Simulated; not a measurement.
Consider Ni3Sn (space group P6_3/mmc, No. 194; non-magnetic).

```
Ni3Sn
1.0
    5.23130     0.00000     0.00000
   -2.61565     4.53044     0.00000
    0.00000     0.00000     4.19256
Ni Sn
6 2
Cartesian
  2.61565   3.08510   1.04814
  0.00000   1.44534   3.14442
 -1.36395   3.80777   3.14442
  3.97960   0.72267   1.04814
  1.25170   0.72267   1.04814
  1.36395   3.80777   3.14442
  0.00000   3.02029   1.04814
  2.61565   1.51015   3.14442
```

Calculations: PBEsol, PAW, 420 eV (no spin-orbit coupling).

One change was made to it. Results:

The shortest interatomic distance drops by 0.0176 Å to 2.486 Å; the band gap stays zero.

**Question.** Which change produced these results?
A) pressure −1 GPa
B) pressure 5 GPa
C) pressure −2 GPa
D) pressure 1.5 GPa

**Answer.** B, pressure 5 GPa. For comparison, the shortest interatomic distance in the other runs: pressure 1.5 GPa gives 2.498 Å; pressure −1 GPa gives 2.507 Å; pressure −2 GPa gives 2.510 Å.

Load acts through the strain it causes; cell and atoms are relaxed under it. No phonon test of stability was made. Competing high-pressure phases were not computed. Seeded moments were not kept for the base. All final runs are without spin polarisation.
